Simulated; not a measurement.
**Worked energetics: wurtzite AlN(10-10)**

wurtzite AlN(10-10), 3 double layers, surface cell 9.3 x 10.0 Å, 1x1x1 k points. Level of theory: PBE-D3(BJ) (plane waves to 420 eV, PAW). The slab states were run without spin polarisation. Saddle heights at 0 K without zero-point terms (NEB or saddle search) between ends relaxed from single starting guesses; cell and mesh not converged. The saddle order is not shown.

Step: Pd adatom hops from its lowest site to the site near off-top between AlN.

Total energies of the cell in eV (only differences have meaning):

```csv
state,energy (eV)
start,-40233.596
top of the barrier,-40233.137
end,-40233.436
```

**Question.** Work out the barrier, the reaction energy, the back barrier, the rate at 773 K and the temperature at which it reaches one per second, for an assumed prefactor of 1e13 per second.

**Answer.** Barrier = -40233.137 - (-40233.596) = 0.46 eV. Reaction energy = -40233.436 - (-40233.596) = +0.16 eV. Back barrier = -40233.137 - (-40233.436) = 0.30 eV.
With an assumed prefactor of 1e13 per second, the rate at 773 K (kT = 0.0666 eV) is 1e13 x exp(-0.46 / 0.0666) = about 10^10.0 per second, and it reaches one per second at T = 0.46 / (8.617e-5 x ln 1e13) = about 180 K.
